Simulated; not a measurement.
Consider Te vacancy in monolayer 1H MoTe2, neutral cell. All values below come from PBE, PAW (plane waves to 420 eV).

Cell of 48 host sites held at the relaxed PBE lattice; the Γ point alone; Fermi-Dirac width 0.01 eV, spin-restricted; finite-size errors left in. Static, classical nuclei. Spin-orbit coupling is left out. The charge state is imposed; whether it is stable for some Fermi level was not computed. Forms of the defect that were not tried may lie lower.

Barriers: single points on a 2×2×1 k-point mesh through Γ at the bands' geometries.

The step: one Te atom jumps into the vacancy from a nearby Te site; the atom moves 3.29 Å along (-0.93, 0.00, 0.00) of the unit cell; the moving atom starts with neighbours Mo at 2.72, Mo at 2.74, Mo at 2.77; Te at 3.42, Te at 3.44 Å and ends with Mo at 2.72, Mo at 2.74, Mo at 2.77; Te at 3.42, Te at 3.44 Å.

Problem. What is the computed migration barrier of this step (PBE, PAW)?

Solution. 1.62 eV, the same both ways. At the saddle the moving atom has neighbours Mo at 2.58, Mo at 2.96, Mo at 2.99; Te at 2.97 Å. The saddle point's order was not checked, and it lies on a symmetry element of the cell, where a band can be held.
